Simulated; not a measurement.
Bader charge (e) of the atoms of the slab's upper half, from the top down, for a constructed model of the (111) surface of fcc Au, a layer of Zr in place of the second plane (bottom of the slab: a bare face, its two planes held).

All values below come from PBE (plane waves to 420 eV, PAW).

Slab: 6 atoms, 12.5 Å thick at the start; k 15x15x1, smearing 0.1 eV, dipole-corrected; 2 atoms held, the rest relaxed; symmetry of the start imposed; no spin, no spin-orbit, no U. It is one candidate, not shown to be the stable structure of the face.

### Question
The atoms and their depths (Å) are Au6 0.00, Zr5 2.43, Au4 4.87. Give the Bader charge (e) of each.

### Answer
Au6 -0.41, Zr5 0.84, Au4 -0.39.
